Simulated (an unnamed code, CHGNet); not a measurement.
For ZrAu₂ (I4/mmm, No. 139; cell taken from a computed entry), the machine-learned potential CHGNet 0.3.0 (trained on PBE and PBE+U data) gives:

| Property | Result |
|---|---|
| lattice parameter a | 3.640 Å |
| c axis length | 8.774 Å |

What does LDA in the unnamed code (plane waves, PAW) give for the same quantities?


- lattice constant a: 3.517 Å (shrinks by 3.4 %)
- lattice parameter c: 8.657 Å (decreases by 1.3 %)

Changes are worked out from the printed values.

Unless a cell is named, each level is at its own relaxed cell (CHGNet 0.3.0 19.38, LDA 17.85 Å³/atom).

Levels without +SOC leave out spin–orbit coupling, which shifts energies and cells of such heavy elements.

Caveats: the relaxation could not lower the start's symmetry, so the cell can be a saddle point above a distorted one (CHGNet 0.3.0, LDA). The unnamed code's density-functional and Hartree–Fock values are scalar-relativistic unless marked +SOC, with PAW data made under PBE.

The unnamed code is a quantum-chemistry and plane-wave program.
